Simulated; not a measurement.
The slab is Si(100) 2x1 dimer surface, one row of 4 dimers, 5 layers, bottom layer H-capped and fixed, every top atom capped by H; cell 7.7 x 15.3 Å; two neighbouring H replaced by OH; about 5 Å thick over the host's atoms, 24 atoms held; the lower dihydride is canted and the layers over it are shifted sideways by a few tenths of an Å, alike in all states. Calculation: PBE-D3(BJ) (plane waves to 420 eV, PAW). k mesh 2 x 1 x 1. The slab states were run without spin polarisation. No Hubbard U. Slab thickness, cell and mesh are as stated and are not converged limits. No zero-point or entropy terms are included. Each state was relaxed from one prepared geometry.

One DMZ a cell is brought to Si(100)-2x1:H with two OH. Relaxed result near the molecule:

```
atom    x (Å)   y (Å)   z (Å)
------  -----  ------  ------
H(30)   8.812   4.447   9.011
H(31)   4.613   4.451   9.013
H(60)   8.793  12.128   9.015
H(61)   4.611  12.136   9.017
O(62)   4.362   8.310   9.215
H(63)   3.502   8.336   9.688
O(64)   9.151   8.314   9.227
H(65)   8.393   7.813   9.605
Zn(a0)  6.320   8.508  10.612
C(a1)   6.079  10.336  11.198
H(a2)   6.675  10.569  12.092
H(a3)   6.394  11.023  10.399
H(a4)   5.024  10.548  11.422
C(a5)   6.805   6.643  10.239
H(a6)   6.802   6.393   9.166
H(a7)   7.732   6.250  10.684
H(a8)   5.981   6.062  10.682
```

### Question
What is the adsorption energy against the free DMZ and the slab before, and how much of it is dispersion?

### Answer
-0.48 eV (negative: bound); the D3 term gives -0.44 eV of it. Its closest contacts to the rest of the cell: H(a7)...H(65) 2.01 Å, C(a5)...H(65) 2.07 Å, H(a6)...H(65) 2.18 Å.

Here DMZ is dimethylzinc.
